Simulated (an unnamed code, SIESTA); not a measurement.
# Code comparison for TiO₂ (P1, 6 atoms in the cell)

Self-consistent single point.

```
CELL_PARAMETERS angstrom
     -1.89127     1.89127     4.80751
      1.89127    -1.89127     4.80751
      1.89127     1.89127    -4.80751
ATOMIC_POSITIONS crystal
  Ti 0.00352 0.97213 0.96936
  Ti 0.74238 0.25359 0.49054
  O  0.97073 0.48159 0.54585
  O  0.20404 0.21500 0.99882
  O  0.80665 0.79100 0.02429
  O  0.52268 0.03668 0.47113
```

Shared settings, as the unnamed code writes them: kpoints.mp_grid.grid = 5 5 6; scf.occupations.method = fixed. Potentials and cutoffs stand in the table.

```json
[
 {"code": "SIESTA", "model": "LDA PW92+U, numerical atomic orbitals DZP, PseudoDojo LDA standard norm-conserving potentials (rewritten from UPF to PSML)", "pressure (GPa)": "5.82", "largest force (eV/Å)": "3.544", "gap on the mesh (eV)": "2.449", "cutoff": "grid 350 Ry"},
 {"code": "unnamed code", "model": "LDA (PW92)+U, PAW files made with PBE", "pressure (GPa)": "-1.68", "largest force (eV/Å)": "2.866", "gap on the mesh (eV)": "2.553", "cutoff": "default"}
]
```

Size of the force on each atom (eV/Å): Sizes of forces hide their directions.

| code | Ti1 | Ti2 | O3 | O4 | O5 | O6 |
|---|---|---|---|---|---|---|
| SIESTA | 2.884 | 0.972 | 3.544 | 0.291 | 0.922 | 1.609 |
| unnamed code | 2.205 | 0.897 | 2.866 | 0.484 | 1.091 | 1.360 |

Hubbard term: [{species: Ti, l: d, u_eff: 4.0}] eV.

Gaps are read on the mesh.

On the unnamed code's run: spin polarisation is off. The U value is a test value, and with U on an open shell several self-consistent states can exist.

The spread over the programs that give each value: pressure within 7.50 GPa; largest force within 0.678 eV/Å; gap on the mesh within 0.104 eV.

SIESTA uses small atom-centred bases, whose incompleteness enters pressures, forces and empty levels differently from a plane-wave cutoff. The unnamed code's pressure is given at a fixed set of plane waves, as the other plane-wave codes print theirs; with its correction for the finite basis it is -1.12 GPa (the shift of 0.57 GPa shows how far the cutoff is from converged). The same U acts on different projectors in each program, which moves gaps, moments and pressures.

The starting cell comes from a database of computed structures (which also holds hypothetical and non-ambient phases and stackings), without a prior relaxation at this level. Its atoms were displaced at random from the sites of space group no. 141.

Keys are those of the unnamed code.
